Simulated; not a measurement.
The starting structures come from a database of crystals and need not be the phases stable at ambient conditions.

 Where the default PAW files enter, the runs use the earlier of the program's two default sets.

Consider the following.

```
CELL_PARAMETERS angstrom
      4.24370     0.00000     0.00000
     -2.12185     3.67515     0.00000
      0.00000     0.00000     6.98836
ATOMIC_POSITIONS crystal
  Cu 0.66667 0.33333 0.87268
  Cu 0.33333 0.66667 0.37268
  I  0.66667 0.33333 0.50232
  I  0.33333 0.66667 0.00232
```

Space group of this cell: P6_3mc, wurtzite. The cell is taken as given.

These are r2SCAN (plane waves, PAW) values and carry that method's errors.

The current runs along the normal of the first two printed vectors; no spin-orbit coupling. Scaled by the factor s: the length along the current (ions clamped). The meshes follow the cell: 12×12×6 and 12×12 across at s = 0.97, 12×12×6 and 12×12 across at s = 1.00, 12×12×4 and 12×12 across at s = 1.03.

```csv
s,mean pressure (GPa),band gap (eV)
0.97,1.7,1.87
1.00,0.1,1.73
1.03,-1.1,?
```

Question: Take the slope of the band gap against ln s from the two given rows, extrapolate to s = 1.03, and say what the run there gives.

Answer: Slope = (1.87 − 1.73) / ln 0.97 = -4.60 eV. The line gives 1.73 + (-4.60) × ln 1.03 = 1.59 eV. The run gives 1.58 eV, which is on the line within the rounding of the printed gaps.
